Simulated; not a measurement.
Short convergence ladders for a (111) slab of fcc Ru (cut from a parent of space group no. 225, not from ruthenium's stable hcp phase; 5 atoms in the cell)

```
CELL_PARAMETERS angstrom
      2.68895     0.00000     0.00000
      1.34448     2.32870     0.00000
      0.00000     0.00000    22.78209
ATOMIC_POSITIONS crystal
  Ru 0.33333 0.33333 0.30726
  Ru 0.66667 0.66667 0.40363
  Ru 0.00000 0.00000 0.50000
  Ru 0.33333 0.33333 0.59637
  Ru 0.66667 0.66667 0.69274
```

Base method: PBE (plane waves, PAW).

Base settings: basis.ecutwfc = 420 eV; kpoints.mp_grid.grid = 13 13 1; hamiltonian.xc = pbe; hamiltonian.pseudopotentials = {kind: paw} (the program's default PAW files); scf.occupations.method = fermi_dirac; scf.occupations.width = 0.1 eV.

The count of work is k-points × plane waves × bands × iterations; it is no time. 

**The vacuum**

The mesh stays at the base's, so the ladder's end is converged at best in this setting alone.

Only quantities that move along the ladder and can be compared are tabulated.

```csv
vacuum between outermost atoms (Å),free energy less the last step's (meV/atom),largest difference of a force vector from the last step's (eV/Å),count of work / last
3.0,-206.81,1.096,0.35
4.0,-55.62,0.346,0.38
5.0,-12.26,0.074,0.40
6.0,-2.87,0.013,0.38
7.0,-0.80,0.003,0.41
8.0,-0.23,0.001,0.43
10.0,-0.01,0.000,0.48
12.0,0.01,0.000,0.54
14.0,0.01,0.000,0.59
17.0,0.01,0.000,0.66
20.0,0.01,0.000,0.74
25.0,0.01,0.000,0.87
30.0,0.00,0.000,1.0
```

Smallest vacuum between outermost atoms (Å) that holds the forces within 0.01 eV/Å of the last step, with all finer ones: 7.0, at 0.41 of the last step's count of work; the step before is off by 0.013 eV/Å.

Smallest vacuum between outermost atoms (Å) that holds the free energy within 5 meV/atom of the last step, with all finer ones: 6.0, at 0.38 of the last step's count of work; the step before is off by 12 meV/atom.

**The depth of the slab**

On the (111) slab of Ru (cut from a parent of space group no. 225; 1 atoms in the cell), and deeper slabs.

Surface energy = (E_slab − N e_bulk)/2A, with e_bulk from the bulk crystal on its finest mesh (680 k-points); errors per atom of slab and bulk, whose meshes differ, grow with N.

The mesh stays at the base's, so the ladder's end is converged at best in this setting alone.

Only quantities that move along the ladder and can be compared are tabulated.

| atoms | unrelaxed surface energy (J/m²) | count of work / last |
|---|---|---|
| 1 | 3.050 | 0.029 |
| 2 | 2.453 | 0.057 |
| 3 | 2.366 | 0.092 |
| 4 | 2.513 | 0.14 |
| 5 | 2.471 | 0.19 |
| 6 | 2.488 | 0.29 |
| 7 | 2.474 | 0.37 |
| 9 | 2.491 | 0.61 |
| 11 | 2.499 | 0.76 |
| 13 | 2.501 | 1.0 |

Smallest size that holds the unrelaxed surface energy within 0.02 J/m² of the last step, with all finer ones: 9; the step before is off by 0.027 J/m².

On the base run: the starting cell comes from a database of computed structures (which also holds hypothetical and non-ambient phases and stackings), without a prior relaxation at this level. The slab is cut from that crystal, and its faces are unrelaxed. Its lattice was rescaled by up to half a per cent. Spin polarisation is off.

Left out of this page: 1 run of the series outside the window shown, repeating another row's setting, or not comparable.

Keys are those of the program.
